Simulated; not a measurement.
A calculation on 1T (CdI2-type) PtTe2 returned lattice constant a 4.038 Å, lattice parameter c 5.366 Å, equilibrium volume per atom 25.26 Å³/atom.

For reference: lattice constant a 4.026 Å (measured, temperature not stated, not corrected to a static lattice; as tabulated in Pelayo et al. (2023), arXiv:2312.15371); lattice parameter c 5.221 Å (measured, temperature not stated, not corrected to a static lattice; as tabulated in Pelayo et al. (2023), arXiv:2312.15371).

Which level of theory produced these numbers?
A. PBE-D4
B. PBE0-D4
C. HSE06-D3(BJ)
D. HSE06

D, HSE06

The others give: PBE0-D4 4.013 Å, 5.086 Å, 23.64 Å³/atom; HSE06-D3(BJ) 4.002 Å, 4.984 Å, 23.04 Å³/atom; PBE-D4 4.054 Å, 5.093 Å, 24.16 Å³/atom.

Unless a cell is named, each level is at its own relaxed cell (HSE06 25.26, HSE06-D3(BJ) 23.04, PBE-D4 24.17, PBE0-D4 23.64 Å³/atom).

Caveats: exact exchange on metals is sensitive to the k mesh and can open a false gap (PBE0-D4, HSE06-D3(BJ), HSE06); the cell comes from a level without a dispersion term, which matters for the spacing of layers, chains or molecules (HSE06); the run warned that the count of filled bands differs between k points (PBE0-D4, HSE06-D3(BJ), HSE06). The program's density-functional and Hartree–Fock values are scalar-relativistic unless marked +SOC, with PAW data made under PBE.
